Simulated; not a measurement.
GaP (I-4m2), PBEsol with spin-orbit coupling, rigid bands run with an electronic-structure code: Condition of this run: uniaxial stress zz = -1 GPa (compression positive) (the target of the relaxation). band gap 1.37 eV, N_c = 2.60e19 cm⁻³ and N_v = 1.21e19 cm⁻³ at 300 K, conductivity masses along x (a = (0.00, 2.71, 2.75) Å; b = (2.71, 0.00, 2.75) Å; c = (2.71, 2.71, 0.00) Å) of 0.418 mₑ (electrons) and 0.421 mₑ (holes). Take k_BT = 0.02585 eV.

Q: A film of it is 2 nm thick, with its normal along the direction named. Estimate the confinement energies in an infinite well.

A: ħ²π²/(2m t²) = 0.376 eV·nm²/(m/mₑ × t²) gives 225 meV for electrons and 223 meV for holes, so the gap would widen to about 1.82 eV. Finite barriers and nonparabolic bands lower this, and with several valleys or bands the heaviest mass along the normal sets the lowest level, not this average.

Q: What built-in voltage has an abrupt junction with N_A = 1e16 and N_D = 1e17 cm⁻³, all dopants ionised?

A: V_bi = E_g/e − (k_BT/e) ln(N_c N_v/(N_A N_D)) = 1.37 − 0.02585 × 12.66 = 1.04 V. It follows the computed gap one for one.

Q: Find the intrinsic carrier density and the intrinsic Fermi level.

A: n_i = √(N_c N_v) exp(−E_g/2k_BT) = 1.77e19 × exp(−26.50) = 5.5e7 cm⁻³. The level lies (k_BT/2) ln(N_v/N_c) = -10 meV from mid-gap (positive towards the conduction band). Each 0.1 eV added to the gap lowers n_i by a factor of 6.9.

Rigid, parabolic bands with the computed gap; masses take one relaxation time for all states.
